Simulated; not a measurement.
Step by step: formation energy of the neutral B_Si in Si (diamond, Fd-3m)

Consider the formation energy of the neutral B_Si in Si (diamond, Fd-3m). Reaction: B (R-3m) + 63 Si (diamond) → cell A.

A: a supercell of 64 sites of Si (diamond, Fd-3m) with B on a Si site (4 Si at 2.10 Å); an odd number of electrons; spin state with PBE: no moments.

The program with PAW potentials; structures come from PBE relaxations, nuclei static, no net charge. The program runs with its default PAW set. Other levels take these structures. The lattices are those relaxed with PBE, so at other levels the solids can be strained, which adds to the spread. Larger cells are relaxed from a start prepared with the learned potential CHGNet till forces fall under 0.03 eV/Å, which some starts already meet. A dispersion term (D3(BJ), or D4 for r2SCAN) was computed beside these levels and is taken off wherever the name lacks it. The PAW files were made for PBE and serve at the other functionals too. Space groups of crystals are read within 0.01 Å. Mesh and cell size may move defect energies by 0.1 eV or more.

Total energies of the cells in eV, at zero smearing width. They compare only within one column; the weights balance every element.

| cell | atoms | weight | r2SCAN | PBEsol |
|---|---|---|---|---|
| A: Si:B_Si | 64 | +1 | -40416.48332 | -39305.42257 |
| B (R-3m) | 12 | −1/12 | -1878.64446 | -1832.00846 |
| Si (diamond) | 64 | −63/64 | -40900.05066 | -39775.19913 |

r2SCAN: (-40416.48332) − 1/12 × (-1878.64446) − 63/64 × (-40900.05066) = 1.058 eV.

PBEsol: (-39305.42257) − 1/12 × (-1832.00846) − 63/64 × (-39775.19913) = 0.956 eV.

What follows from the r2SCAN value: With the reservoirs of the reaction as written, and without entropy terms or charged states, the share of sites that hold the defect in equilibrium is exp(−1.06 eV/k_BT) = 4.5×10^-6 at 1000 K.
